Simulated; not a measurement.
Consider SrCl2 in the fluorite structure (space group Fm-3m, No. 225; a = 7.041 Å). Axes: x, y, z lie along the cube axes.

All numbers come from an electronic-structure code, PBE, PAW, cutoff 420 eV, spin-orbit coupling left out.

The change: the cell is scaled by 0.9850 in all directions, atoms relaxed at fixed cell.

Problem. Predict the stress tensor and what it implies for the stiffness.

Solution. Stress of the strained cell less that of the base (GPa, compression positive):
```
   1.69    0.00    0.00
   0.00    1.69    0.00
   0.00    0.00    1.69
```

Then B = −ΔP/(ΔV/V₀) with ΔV/V₀ = -0.0443 gives secant stiffness values (nonlinear terms included at this strain): B ≈ 38 GPa.

As a check, the harmonic strain energy −½ V₀ Δσ:ε is 6.9 meV/atom; the computed energy rise is 6.5 meV/atom.

Stability against distortions was not tested.
